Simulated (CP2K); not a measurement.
**One base run on ZrSiTe (P4/nmm, 6 atoms in the cell) and variants with one or two settings moved**

```
ZrSiTe
1.0
    3.70634     0.00000     0.00000
    0.00000     3.70634     0.00000
    0.00000     0.00000    10.18697
Zr Si Te
2 2 2
Direct
  0.00000   0.50000   0.28990
  0.50000   0.00000   0.71010
  0.50000   0.50000   0.50000
  0.00000   0.00000   0.50000
  0.50000   0.00000   0.15561
  0.00000   0.50000   0.84439
```

Base run A: LDA (Pade form), GPW, DZVP-MOLOPT-SR-GTH basis, GTH-PADE potentials (GTH_POTENTIALS) (CP2K 2026.2), self-consistent single point.

Its settings: CUTOFF = 500 Ry; REL_CUTOFF = 60 Ry; SMEAR/METHOD = FERMI_DIRAC; ELECTRONIC_TEMPERATURE = 1160.45 K; KPOINTS/SCHEME = MACDONALD 6 6 3 0.08333333333 0.08333333333 0; XC_FUNCTIONAL = PADE; Zr/BASIS_SET = DZVP-MOLOPT-SR-GTH-q12; Zr/POTENTIAL = GTH-PADE-q12; Si/BASIS_SET = DZVP-MOLOPT-SR-GTH-q4; Si/POTENTIAL = GTH-PADE-q4; Te/BASIS_SET = DZVP-MOLOPT-SR-GTH-q6; Te/POTENTIAL = GTH-PADE-q6; METHOD = GPW; EPS_DEFAULT = 1e-10; NGRIDS = 5; SCF_GUESS = ATOMIC; EPS_SCF = 1e-07; MAX_SCF = 100; ADDED_MOS = 8; MIXING/METHOD = BROYDEN_MIXING.

The starting cell comes from a database of computed structures (which also holds hypothetical and non-ambient phases and stackings), without a prior relaxation at this level. Its lattice was rescaled by a random factor within 2.5 % of one. Values carry the incompleteness of an atom-centred basis. In the base run, with a pressure of about -6 GPa the cell is away from its equilibrium volume at this level.

ΔF is the free energy per atom less that of run A. 

```csv
run,change,ΔF (meV/atom),pressure (GPa),largest force (eV/Å),k-points
A,base,0.00,-5.57,0.329,108
B,KPOINTS/SCHEME: MACDONALD 6 6 3 0.08333333333 0.08333333333 0 → MACDONALD 6 6 3 0 0 0.1666666667,6.2,-5.58,0.338,108
C,KPOINTS/SCHEME: MACDONALD 6 6 3 0.08333333333 0.08333333333 0 → MACDONALD 4 4 2 0.125 0.125 0.25,16.7,-5.36,0.337,20
D,ELECTRONIC_TEMPERATURE: 1160.45 K → 116.05 K,1.36,-5.59,0.343,108
E,EPS_SCF: 1e-07 → 0.001,0.00,-5.58,0.331,108
F,CUTOFF: 500 Ry → 650 Ry,0.00,-5.57,0.329,108
G,lattice scaled by 1.03; CUTOFF: 500 Ry → 300 Ry,117.4,-11.31,0.810,108
H,XC_SMOOTH_RHO: default → NONE; XC_DERIV: default → SPLINE3,0.00,-5.57,0.329,108
I,REL_CUTOFF: 60 Ry → 50 Ry,0.00,-5.57,0.329,108
J,EPS_DEFAULT: 1e-10 → 1e-12,0.00,-5.57,0.329,108
```

Run C against A: The free energy goes up by 16.7 meV/atom, the pressure goes from -5.57 to -5.36 GPa and the largest force moves little (0.329 to 0.337 eV/Å).

Run G against A: The free energy goes up by 117 meV/atom, the pressure goes from -5.57 to -11.31 GPa and the largest force goes from 0.329 to 0.810 eV/Å.
